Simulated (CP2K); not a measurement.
## CP2K run on HfC (P1, 2 atoms in the cell): self-consistent single point

Method: PBE, GPW, DZVP-MOLOPT-SR-GTH basis, GTH-PBE potentials (GTH_POTENTIALS) run with CP2K 2026.2.

This input was run:

```
&GLOBAL
  PROJECT run
  RUN_TYPE ENERGY_FORCE
  PRINT_LEVEL MEDIUM
&END GLOBAL
&FORCE_EVAL
  METHOD Quickstep
  STRESS_TENSOR ANALYTICAL
  &DFT
    BASIS_SET_FILE_NAME BASIS_MOLOPT
    POTENTIAL_FILE_NAME GTH_POTENTIALS
    &QS
      METHOD GPW
      EPS_DEFAULT 1E-10
    &END QS
    &MGRID
      CUTOFF 500
      REL_CUTOFF 60
      NGRIDS 5
    &END MGRID
    &SCF
      SCF_GUESS ATOMIC
      EPS_SCF 1E-6
      MAX_SCF 100
      ADDED_MOS 4
      &DIAGONALIZATION
        ALGORITHM STANDARD
      &END DIAGONALIZATION
      &MIXING
        METHOD BROYDEN_MIXING
        ALPHA 0.3
        NBUFFER 10
      &END MIXING
      &SMEAR ON
        METHOD GAUSSIAN
        SIGMA [eV] 0.1
      &END SMEAR
    &END SCF
    &KPOINTS
      SCHEME MONKHORST-PACK 10 10 10
      GAMMA_CENTERED T
    &END KPOINTS
    &XC
      &XC_FUNCTIONAL PBE
      &END XC_FUNCTIONAL
    &END XC
    &PRINT
      &MO
        EIGENVALUES T
        OCCUPATION_NUMBERS T
        NDIGITS 8
        FILENAME mo
        &EACH
          QS_SCF 0
        &END EACH
        ADD_LAST NUMERIC
      &END MO
      &MULLIKEN ON
      &END MULLIKEN
    &END PRINT
  &END DFT
  &SUBSYS
    &CELL
      A 3.27693100 0.00000000 0.00000000
      B 1.63846500 2.83790500 0.00000000
      C 1.63846500 0.94596800 2.67560300
      PERIODIC XYZ
    &END CELL
    &COORD
      Hf       0.00760903     0.00892805     0.00927096
      C        3.26932147     1.88300845     1.32853054
    &END COORD
    &KIND Hf
      BASIS_SET DZVP-MOLOPT-SR-GTH-q12
      POTENTIAL GTH-PBE-q12
    &END KIND
    &KIND C
      BASIS_SET DZVP-MOLOPT-SR-GTH-q4
      POTENTIAL GTH-PBE-q4
    &END KIND
  &END SUBSYS
  &PRINT
    &FORCES ON
    &END FORCES
    &STRESS_TENSOR ON
    &END STRESS_TENSOR
  &END PRINT
&END FORCE_EVAL
```

The program printed (abridged):

```
 GLOBAL| Method name                                                        CP2K
 GLOBAL| Project name                                                        run
 GLOBAL| Run type                                                   ENERGY_FORCE

 CELL| Volume [angstrom^3]:                                            24.882088
 CELL| Vector a [angstrom]:       3.277     0.000     0.000   |a| =     3.276931
 CELL| Vector b [angstrom]:       1.638     2.838     0.000   |b| =     3.276930
 CELL| Vector c [angstrom]:       1.638     0.946     2.676   |c| =     3.276931
 CELL| Angle (b,c), alpha [degree]:                                    60.000011
 CELL| Angle (a,c), beta  [degree]:                                    60.000006
 CELL| Angle (a,b), gamma [degree]:                                    60.000003
 CELL| Numerically orthorhombic:                                              NO
 CELL| Periodicity                                                           XYZ

 DFT| Spin restricted Kohn-Sham (RKS) calculation                            RKS
 DFT| Multiplicity                                                             1
 DFT| Number of spin states                                                    1
 DFT| Charge                                                                   0
 DFT| XC density smoothing                                                  NONE
 DFT| XC derivatives                                                          PW

 QS| Method:                                                                 GPW
 QS| Density plane wave grid type                        NON-SPHERICAL FULLSPACE
 QS| Number of grid levels:                                                    5
 QS| Density cutoff [a.u.]:                                                250.0
 QS| Multi grid cutoff [a.u.]: 1) grid level                               250.0
   [... lines left out ...]
 BRILLOUIN| Wavefunction type                                            COMPLEX
 BRILLOUIN| List of Kpoints [2 Pi/Bohr]                                      504
 BRILLOUIN| Number           Weight            X              Y              Z
 BRILLOUIN|     1           0.00200       -0.40000       -0.40000       -0.40000
 BRILLOUIN|     2           0.00200       -0.40000       -0.40000       -0.30000
 BRILLOUIN|     3           0.00200       -0.40000       -0.40000       -0.20000
   [... 501 lines left out ...]
 *******************************************************************************

 Extrapolation method: initial_guess

 Re-scaling the density matrix to get the right number of electrons
                  # Electrons              Trace(P)               Scaling factor
                           16                16.000                        1.000

 Number of electrons:                                                         16
 Number of occupied orbitals:                                                  8
 Number of molecular orbitals:                                                12

 Number of orbital functions:                                                 39
 Number of independent orbital functions:                                     39
 SCF WAVEFUNCTION OPTIMIZATION

  Step     Update method      Time    Convergence         Total energy    Change
     1 NoMix/Diag. 0.30E+00      -     1.70164101       -55.2510053773 -5.53E+01
     2 Broy./Diag. 0.30E+00      -     0.21621511       -55.0655576404  1.85E-01
     3 Broy./Diag. 0.30E+00      -     0.03706326       -55.1969416491 -1.31E-01
     4 Broy./Diag. 0.30E+00      -     0.02050810       -55.0467131880  1.50E-01
     5 Broy./Diag. 0.30E+00      -     0.00170806       -54.9942400080  5.25E-02
     6 Broy./Diag. 0.30E+00      -     0.00263433       -55.0083963910 -1.42E-02
     7 Broy./Diag. 0.30E+00      -     0.00004964       -55.0122990849 -3.90E-03
     8 Broy./Diag. 0.30E+00      -     0.00001133       -55.0124196039 -1.21E-04
     9 Broy./Diag. 0.30E+00      -     0.00000773       -55.0124070065  1.26E-05
    10 Broy./Diag. 0.30E+00      -     0.00000272       -55.0124122351 -5.23E-06
    11 Broy./Diag. 0.30E+00      -     0.00000016       -55.0124131974 -9.62E-07
  *** SCF run converged in    11 steps ***

  Electronic density on regular grids:        -15.9999999992        0.0000000008
  Core density on regular grids:               15.9999999982       -0.0000000018
  Total charge density on r-space grids:       -0.0000000011
  Total charge density g-space grids:          -0.0000000011

  Overlap energy of the core charge distribution:               0.00000000153367
  Self energy of the core charge distribution:                -85.87366866861959
  Core Hamiltonian energy:                                     19.61476872074688
  Hartree energy:                                              19.13189695667279
  Exchange-correlation energy:                                 -7.88535579280657
  Smearing free energy correction:                             -0.00005441502036
  Fermi energy:                                                 0.42161779907507

  Total energy:                                               -55.01241319739932
  Total energy (extrapolated to sigma->0):                    -55.01238598988914

                     Mulliken Population Analysis

 #  Atom  Element  Kind  Atomic population                           Net charge
       1     Hf       1         11.532649                              0.467351
       2     C        2          4.467351                             -0.467351
 # Total charge                             16.000000                 -0.000000

 ENERGY| Total FORCE_EVAL ( QS ) energy [hartree]            -55.012413200369281

 FORCES| Atomic forces [hartree/bohr]
 FORCES|   Atom     x               y               z               |f|
 FORCES|      1 -2.01718056E-03 -2.38743427E-03 -2.46774118E-03   3.98228657E-03
 FORCES|      2  2.06188515E-03  2.40450503E-03  2.50010395E-03   4.03528618E-03
 FORCES| Sum     4.47045889E-05  1.70707597E-05  3.23627733E-05
 FORCES| Total atomic force                                       5.77690246E-05

 STRESS| Analytical stress tensor [bar]
 STRESS|                        x                   y                   z
 STRESS|      x       -2.21171866041E+04  -6.57813132671E+02  -2.19151267419E+02
 STRESS|      y       -6.57813132671E+02  -2.06766579287E+04   5.55711003724E+02
 STRESS|      z       -2.19151267419E+02   5.55711003724E+02  -2.15155596058E+04
 STRESS| 1/3 Trace                                            -2.14364680462E+04
```

The run converged in 11 iterations.

The starting cell comes from a database of computed structures (which also holds hypothetical and non-ambient phases and stackings), without a prior relaxation at this level. Its atoms were displaced at random from the sites of space group no. 225. Values carry the incompleteness of an atom-centred basis.

Cost on one core of a shared machine: roughly 80 s.
